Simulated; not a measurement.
Where the default PAW files enter, the runs use the earlier of the program's two default sets.

```yaml
crystal:
  lattice:
    - [3.80839, 0.00000, 0.00000]
    - [-1.90420, 3.29816, 0.00000]
    - [0.00000, 0.00000, 24.89096]
  atoms:
    - { symbol: Zn, position: [0.33333, 0.66667, 0.74991] }
    - { symbol: Zn, position: [0.66667, 0.33333, 0.24991] }
    - { symbol: Zn, position: [0.33333, 0.66667, 0.12479] }
    - { symbol: Zn, position: [0.66667, 0.33333, 0.62479] }
    - { symbol: Zn, position: [0.00000, 0.00000, 0.00004] }
    - { symbol: Zn, position: [0.00000, 0.00000, 0.50004] }
    - { symbol: Zn, position: [0.66667, 0.33333, 0.87532] }
    - { symbol: Zn, position: [0.33333, 0.66667, 0.37532] }
    - { symbol: S, position: [0.00000, 0.00000, 0.59371] }
    - { symbol: S, position: [0.00000, 0.00000, 0.09371] }
    - { symbol: S, position: [0.66667, 0.33333, 0.96899] }
    - { symbol: S, position: [0.33333, 0.66667, 0.46899] }
    - { symbol: S, position: [0.33333, 0.66667, 0.21850] }
    - { symbol: S, position: [0.66667, 0.33333, 0.71850] }
    - { symbol: S, position: [0.66667, 0.33333, 0.34393] }
    - { symbol: S, position: [0.33333, 0.66667, 0.84393] }
```

Space group of this cell: P6_3mc. The cell is taken as given.

These are r2SCAN (plane waves, PAW) values and carry that method's errors.

The current runs along the normal of the first two printed vectors; no spin-orbit coupling. Scaled by the factor s: the length along the current (ions clamped). Meshes 12×12×2 and 12×12 across the current in all rows.

```tsv
s	mean pressure (GPa)	slowest mid-gap decay constant κ (1/Å)
0.97	2.9	?
1.00	0.2	0.174
1.03	-1.9	0.164
```

### Question
Take the slope of the slowest mid-gap decay constant κ against ln s from the two given rows, extrapolate to s = 0.97, and say what the run there gives.

### Answer
Slope = (0.164 − 0.174) / ln 1.03 = -0.338 1/Å. The line gives 0.174 + (-0.338) × ln 0.97 = 0.184 1/Å. The run gives 0.184 1/Å, as the line does.
